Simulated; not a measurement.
# Be: thickness series

Take Be in the hcp (Mg type) structure (space group P6_3/mmc, No. 194; a = 2.264 Å, c = 3.561 Å) as the base. Axes: x lies along a and z along c of the hexagonal cell.

Free-standing slabs (1 atom(s) a layer) normal to the z axis with 15 Å of vacuum; in-plane cell held at bulk.

The values are results of PBE (PAW; 420 eV plane waves; no spin-orbit coupling), earlier PAW set, not measurements.

Notes on the quantities. excess energy per area of both faces: slab less bulk energy over the cell's area: twice a surface energy; uncertain by up to 0.3 J/m²; layer's space group: with vacuum.

| change | excess energy per area of both faces | layer's space group | shortest interatomic distance | thickness between the outermost nuclei |
|---|---|---|---|---|
| base | – | – | 2.209 Å | – |
| 1 layer | – | P6/mmm (No. 191) | 2.264 Å | – |
| 2 layers | 3.4 J/m² | P-3m1 (No. 164) | 2.264 Å | 1.87 Å |
| 3 layers | 3.6 J/m² | P-6m2 (No. 187) | 2.261 Å | 3.69 Å |
| 4 layers | 3.5 J/m² | P-3m1 (No. 164) | 2.235 Å | 5.50 Å |
| 5 layers | 3.6 J/m² | P-6m2 (No. 187) | 2.232 Å | 7.29 Å |
| 6 layers | 3.6 J/m² | P-3m1 (No. 164) | 2.227 Å | 9.07 Å |
| 7 layers | 3.6 J/m² | P-6m2 (No. 187) | 2.222 Å | 10.87 Å |

Slab and bulk use different k-meshes, which limits the precision of the excess energy. No phonon test of stability was made.
